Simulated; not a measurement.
WC: response to strain

Start from WC (space group P-6m2, No. 187; a = 2.922 Å, c = 2.846 Å; relaxed with 0.1 eV smearing). Axes: x lies along a and z along c of the hexagonal cell.

Strains are applied to the cell and any free atomic positions relax.

Method: PBE/PAW, spin-orbit coupling left out.

Notes on the quantities. energy relative to the base: free energy F; pressure: mean of the normal stresses, compression positive.

```
variant                      energy relative to the base  pressure  shortest interatomic distance
---------------------------  ---------------------------  --------  -----------------------------
base                                          0 meV/atom   0.0 GPa                        2.207 Å
tensor shear ε_xz = +0.29 %                +0.3 meV/atom   0.0 GPa                        2.202 Å
tensor shear ε_xz = +2.00 %                 +16 meV/atom   0.7 GPa                        2.171 Å
tensor shear ε_xz = +0.86 %                +2.9 meV/atom   0.1 GPa                        2.191 Å
tensor shear ε_xz = +0.57 %                +1.3 meV/atom   0.1 GPa                        2.197 Å
tensor shear ε_xz = +1.71 %                 +11 meV/atom   0.5 GPa                        2.176 Å
tensor shear ε_xz = +1.14 %                +5.1 meV/atom   0.2 GPa                        2.186 Å
tensor shear ε_xz = +1.43 %                +8.0 meV/atom   0.3 GPa                        2.181 Å
```

Whether these cells are dynamically stable was not tested. All final runs are without spin polarisation.
